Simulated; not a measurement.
Electronic density of states of amorphous Si₂₄O₅₃V₂, density 2.28 g/cm³, on a 2×2×2 Γ-centred mesh with a Gaussian width of 0.1 eV; energies count from the Fermi level. Cell and mesh are small, so fine structure isn't converged. The numbers are results of PBE, scalar-relativistic without spin-orbit coupling (plane waves to 420 eV, PAW), not measurements. Sampling: a 2×2×2 Γ-centred mesh; Fermi-Dirac width 0.01 eV; collinear spin, started from moments on atoms; no Hubbard U, moments started parallel, and no other order was tried (at the end a net moment of 0.0 μB, but small opposed local moments remain, with an absolute magnetisation of 0.44 μB per cell). In the spin-polarised cell the level spacing at the Fermi energy can part levels of unlike spin. At PBE the levels at both edges of the gap are localised (band-tail or defect states), and the nearest spread-out levels lie 5.4 eV apart at the zone centre. The levels next to the Fermi energy lie only 0.04 eV apart, and the smearing fills them partly. So small a spacing in one fast-quenched cell at PBE doesn't show the material to be a metal.

Preparation: random packing, a CHGNet melt and quench, and a DFT relaxation. O atoms were pushed apart under 1.9 Å during the dynamics, to hinder bonds among them. The hot cell started wider than the set density and was brought back towards it in steps. It is the lowest in DFT energy of 3 quenches. It is a model cell: composition and starting density were chosen by hand, and all elements were melted together. No dispersion term was used. Its density started from a set value of 2.28 and ended at 2.28 g/cm³. The quench (nominally 480 K/ps over its main leg) was far faster than any real one, so the model tends to hold more defects than a real film. A cell of this size samples the disorder only roughly. The volume was held where the preparation left it and the shape relaxed, at a PBE pressure of 0.6 GPa. Stress components on the final sampling reach 0.6 GPa.

(E - EF (eV), states/(eV atom)): (-12.00, 0.00); (-11.90, 0.00); (-11.80, 0.00); (-11.70, 0.00); (-11.60, 0.00); (-11.50, 0.00); (-11.40, 0.00); (-11.30, 0.00); (-11.20, 0.01); (-11.10, 0.06); (-11.00, 0.15); (-10.90, 0.20); (-10.80, 0.19); (-10.70, 0.17); (-10.60, 0.19); (-10.50, 0.24); (-10.40, 0.24); (-10.30, 0.19); (-10.20, 0.18); (-10.10, 0.18); (-10.00, 0.13); (-9.90, 0.10); (-9.80, 0.14); (-9.70, 0.19); (-9.60, 0.18); (-9.50, 0.19); (-9.40, 0.17); (-9.30, 0.15); (-9.20, 0.16); (-9.10, 0.18); (-9.00, 0.19); (-8.90, 0.19); (-8.80, 0.22); (-8.70, 0.20); (-8.60, 0.18); (-8.50, 0.19); (-8.40, 0.17); (-8.30, 0.18); (-8.20, 0.16); (-8.10, 0.16); (-8.00, 0.18); (-7.90, 0.22); (-7.80, 0.33); (-7.70, 0.44); (-7.60, 0.57); (-7.50, 0.66); (-7.40, 0.73); (-7.30, 0.72); (-7.20, 0.67); (-7.10, 0.63); (-7.00, 0.61); (-6.90, 0.50); (-6.80, 0.32); (-6.70, 0.13); (-6.60, 0.03); (-6.50, 0.14); (-6.40, 0.27); (-6.30, 0.22); (-6.20, 0.26); (-6.10, 0.29); (-6.00, 0.29); (-5.90, 0.24); (-5.80, 0.20); (-5.70, 0.36); (-5.60, 0.50); (-5.50, 0.46); (-5.40, 0.51); (-5.30, 0.62); (-5.20, 0.63); (-5.10, 0.62); (-5.00, 0.61); (-4.90, 0.56); (-4.80, 0.62); (-4.70, 0.70); (-4.60, 0.73); (-4.50, 0.75); (-4.40, 0.74); (-4.30, 0.79); (-4.20, 0.87); (-4.10, 0.82); (-4.00, 0.81); (-3.90, 0.90); (-3.80, 0.92); (-3.70, 0.90); (-3.60, 0.86); (-3.50, 0.83); (-3.40, 0.95); (-3.30, 1.01); (-3.20, 0.97); (-3.10, 0.86); (-3.00, 0.77); (-2.90, 0.72); (-2.80, 0.73); (-2.70, 0.72); (-2.60, 0.63); (-2.50, 0.56); (-2.40, 0.48); (-2.30, 0.43); (-2.20, 0.25); (-2.10, 0.14); (-2.00, 0.11); (-1.90, 0.02); (-1.80, 0.01); (-1.70, 0.06); (-1.60, 0.11); (-1.50, 0.07); (-1.40, 0.01); (-1.30, 0.00); (-1.20, 0.00); (-1.10, 0.00); (-1.00, 0.00); (-0.90, 0.00); (-0.80, 0.00); (-0.70, 0.00); (-0.60, 0.01); (-0.50, 0.05); (-0.40, 0.10); (-0.30, 0.13); (-0.20, 0.09); (-0.10, 0.07); (0.00, 0.14); (0.10, 0.14); (0.20, 0.15); (0.30, 0.10); (0.40, 0.03); (0.50, 0.00); (0.60, 0.00); (0.70, 0.00); (0.80, 0.00); (0.90, 0.05); (1.00, 0.18); (1.10, 0.18); (1.20, 0.12); (1.30, 0.13); (1.40, 0.09); (1.50, 0.02); (1.60, 0.05); (1.70, 0.14); (1.80, 0.16); (1.90, 0.12); (2.00, 0.04); (2.10, 0.01); (2.20, 0.09); (2.30, 0.12); (2.40, 0.03); (2.50, 0.01); (2.60, 0.05); (2.70, 0.13); (2.80, 0.06); (2.90, 0.01); (3.00, 0.00); (3.10, 0.02); (3.20, 0.03); (3.30, 0.10); (3.40, 0.12); (3.50, 0.06); (3.60, 0.05); (3.70, 0.04); (3.80, 0.05); (3.90, 0.07); (4.00, 0.08); (4.10, 0.07); (4.20, 0.07); (4.30, 0.07); (4.40, 0.08); (4.50, 0.09); (4.60, 0.11); (4.70, 0.09); (4.80, 0.10); (4.90, 0.10); (5.00, 0.11); (5.10, 0.14); (5.20, 0.15); (5.30, 0.14); (5.40, 0.14); (5.50, 0.19); (5.60, 0.20); (5.70, 0.18); (5.80, 0.21); (5.90, 0.27); (6.00, 0.27); (6.10, 0.26); (6.20, 0.26); (6.30, 0.30); (6.40, 0.39); (6.50, 0.49); (6.60, 0.50); (6.70, 0.51)
